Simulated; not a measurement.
A bare Ru wire along [11-20], 19 atoms a period, off equilibrium:

```yaml
crystal:
  lattice:
    - [20.50000, 0.00000, 0.00000]
    - [0.00000, 20.00000, 0.00000]
    - [0.00000, 0.00000, 2.72000]
  atoms:
    - { symbol: Ru, position: [0.27019, 0.50000, 0.00000] }
    - { symbol: Ru, position: [0.34679, 0.39275, 0.00000] }
    - { symbol: Ru, position: [0.34679, 0.60725, 0.00000] }
    - { symbol: Ru, position: [0.38509, 0.28550, 0.50000] }
    - { symbol: Ru, position: [0.38509, 0.50000, 0.50000] }
    - { symbol: Ru, position: [0.38509, 0.71450, 0.50000] }
    - { symbol: Ru, position: [0.46170, 0.39275, 0.50000] }
    - { symbol: Ru, position: [0.46170, 0.60725, 0.50000] }
    - { symbol: Ru, position: [0.50000, 0.28550, 0.00000] }
    - { symbol: Ru, position: [0.50000, 0.50000, 0.00000] }
    - { symbol: Ru, position: [0.50000, 0.71450, 0.00000] }
    - { symbol: Ru, position: [0.57660, 0.39275, 0.00000] }
    - { symbol: Ru, position: [0.57660, 0.60725, 0.00000] }
    - { symbol: Ru, position: [0.61491, 0.28550, 0.50000] }
    - { symbol: Ru, position: [0.61491, 0.50000, 0.50000] }
    - { symbol: Ru, position: [0.61491, 0.71450, 0.50000] }
    - { symbol: Ru, position: [0.69151, 0.39275, 0.50000] }
    - { symbol: Ru, position: [0.69151, 0.60725, 0.50000] }
    - { symbol: Ru, position: [0.72981, 0.50000, 0.00000] }
```

Calculation: PBE (plane waves to 420 eV, PAW). Mesh 1×1×24. No spin polarisation, so a magnetic state wasn't tested. Periodic along z alone, with about 11 Å of vacuum beside it. An idealised model, cut from the bulk lattice. Fermi–Dirac width 0.05 eV.

What forces act on the atoms (eV/Å, in the order given)?


```tsv
atom	Fx	Fy	Fz
Ru1	1.509	0.000	0.000
Ru2	0.483	0.286	0.000
Ru3	0.483	-0.286	0.000
Ru4	1.096	1.255	0.000
Ru5	-1.009	0.000	0.000
Ru6	1.096	-1.255	0.000
Ru7	-0.714	-1.109	0.000
Ru8	-0.714	1.109	0.000
Ru9	0.067	0.704	0.000
Ru10	0.213	0.000	0.000
Ru11	0.067	-0.704	0.000
Ru12	0.338	-0.682	0.000
Ru13	0.338	0.682	0.000
Ru14	-0.921	0.907	0.000
Ru15	1.102	0.000	0.000
Ru16	-0.921	-0.907	0.000
Ru17	-0.910	0.800	0.000
Ru18	-0.910	-0.800	0.000
Ru19	-0.694	0.000	0.000
```
